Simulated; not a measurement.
**A computed series for TlI: response to strain**

The parent structure is TlI in the CsCl type structure (space group Pm-3m, No. 221; a = 4.286 Å; a model cell). Axes: x, y, z lie along the cube axes.

Strains are applied to the cell and any free atomic positions relax; under biaxial strain the out-of-plane vector relaxes too.

Levels (PAW): PBE (420 eV, scalar-relativistic without spin-orbit coupling); r2SCAN (500 eV, no spin-orbit coupling).

The base cell above is that of PBE; each level relaxes its own structures.

| case | smallest direct gap, PBE | smallest direct gap, r2SCAN |
|---|---|---|
| biaxial strain +1.04 %, plane normal [001], relaxed out of plane | 2.11 eV | 2.49 eV |
| biaxial strain +2.01 %, plane normal [001], relaxed out of plane | 2.12 eV | ___ |
| biaxial strain −2.70 %, plane normal [110], relaxed out of plane | 1.99 eV | 2.37 eV |
| biaxial strain −0.75 %, plane normal [110], relaxed out of plane | 2.08 eV | 2.46 eV |
| biaxial strain +1.22 %, plane normal [111], relaxed out of plane | 2.10 eV | ___ |
| isotropic strain −3.75 % | 1.85 eV | 2.23 eV |
| isotropic strain +1.21 % | 2.16 eV | 2.55 eV |
| isotropic strain +2.16 % | 2.21 eV | ___ |
| uniaxial strain ε_zz = −4.00 % | 1.98 eV | 2.35 eV |
| uniaxial strain ε_zz = −0.41 % | 2.09 eV | ___ |
| tensor shear ε_xy = +3.19 % | 1.99 eV | ___ |

Problem. What belongs in the blanks?

Solution. 
- biaxial strain +2.01 %, plane normal [001], relaxed out of plane, smallest direct gap, r2SCAN: 2.49 eV
- biaxial strain +1.22 %, plane normal [111], relaxed out of plane, smallest direct gap, r2SCAN: 2.49 eV
- isotropic strain +2.16 %, smallest direct gap, r2SCAN: 2.59 eV
- uniaxial strain ε_zz = −0.41 %, smallest direct gap, r2SCAN: 2.47 eV
- tensor shear ε_xy = +3.19 %, smallest direct gap, r2SCAN: 2.38 eV

PBE lies below r2SCAN in every row, by 0.37 eV to 0.39 eV. Near ties aside, they put the cases in the same order.

Spin-orbit coupling, missing from the scalar runs, can matter with I and Tl. Stability against distortions was not tested.
